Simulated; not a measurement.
A computed series for TlBr: response to strain

The reference is TlBr in the CsCl type structure (space group Pm-3m, No. 221; a = 3.840 Å). Axes: x, y, z lie along the cube axes.

Strains are applied to the cell and any free atomic positions relax; under biaxial strain the out-of-plane vector relaxes too.

All numbers come from LDA (plane waves to 420 eV, PAW, no spin-orbit coupling).

```tsv
biaxial strain, plane normal [001], relaxed out of plane (%)	out-of-plane strain (%)
-3	3.22
-2.5	2.64
-2	2.09
-1.5	1.55
-1	1.01
-0.5	?
0	0.00
```

### Question
Fit ε⊥ = −νε + γε² (strains in %) to the rows shown and predict the withheld row.

### Answer
Least squares on the printed values gives ν = 0.99 (the biaxial Poisson response) and γ = 0.029 (largest residual 0.01 %); this predicts 0.50 %, and the run gives 0.49 %, in agreement.

No phonon test of stability was made.

The program is an electronic-structure code.
